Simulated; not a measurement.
**Sensitivity of a calculation on HgO (P3_221, 6 atoms in the cell) to its settings**

```
CELL_PARAMETERS angstrom
      3.67349     0.00000     0.00000
     -1.83674     3.18133     0.00000
      0.00000     0.00000     8.72372
ATOMIC_POSITIONS crystal
  Hg 0.76533 0.76533 0.00000
  Hg 0.23467 0.00000 0.66667
  Hg 0.00000 0.23467 0.33333
  O  0.44492 0.44492 0.50000
  O  0.55508 0.00000 0.16667
  O  0.00000 0.55508 0.83333
```

Base run A: HSE06, default PAW files made with PBE run with an electronic-structure code, self-consistent single point.

Its settings: basis.ecutwfc = 420 eV; kpoints.mp_grid.grid = 5 5 2; hamiltonian.xc = hse06; hamiltonian.pseudopotentials = {kind: paw} (the program's default PAW files); scf.occupations.method = fixed.

The starting cell comes from a database of computed structures (which also holds hypothetical and non-ambient phases and stackings), without a prior relaxation at this level. Its lattice was rescaled by a random factor within 2.5 % of one. Spin-orbit coupling is off. The program's pressure includes its estimate of the finite-basis (Pulay) stress.

ΔF is the free energy per atom less that of run A. A dash stands where there is no value to compare (another energy zero or no entropy term, no result, no spin, no clean gap, or a mesh too coarse for one). Total energies depend on the potentials, the functional and any Hubbard or dispersion term, so they are compared only between runs that share all of them.

The gap on the mesh depends on which k-points are sampled: run A's lowest empty level lies at Γ, which the shifted mesh of run D leaves out, so run D's larger gap comes from sampling and is no better converged.

Runs:
- B: hamiltonian.xc: hse06 → pbesol [PBEsol]
- C: hamiltonian.xc: hse06 → pbe0 [PBE0]
- D: kpoints.mp_grid.grid: 5 5 2 → 6 6 3; kpoints.mp_grid.shift: default → 0.5 0.5 0.5
- E: scf.convergence.dr2_threshold: default (1e-07 eV) → 1e-06 eV
- F: scf.mixing.preconditioner: default (the program chose none) → kerker; scf.mixing.q_tf: default → 0.5
- G: scf.mixing.algorithm: default (the program chose MSR1) → broyden; scf.mixing.beta: default → 0.9

```tsv
run	ΔF (meV/atom)	pressure (GPa)	largest force (eV/Å)	gap on the mesh (eV)	k-points
A	0.00	-0.12	0.230	2.650	10
B	–	-1.38	0.056	1.441	10
C	–	-0.27	0.221	3.361	10
D	0.02	-0.12	0.230	2.819	33
E	0.00	-0.12	0.230	2.650	10
F	0.00	-0.12	0.230	2.650	10
G	0.00	-0.12	0.230	2.650	10
```

Run E against A: The free energy is nearly the same (within 1 meV/atom), the pressure stays at -0.12 GPa, the largest force stays at 0.230 eV/Å and the gap on the mesh stays at 2.650 eV.

Run B against A: The pressure goes from -0.12 to -1.38 GPa, the largest force goes from 0.230 to 0.056 eV/Å and the gap on the mesh goes from 2.650 to 1.441 eV.

Keys are those of the program.
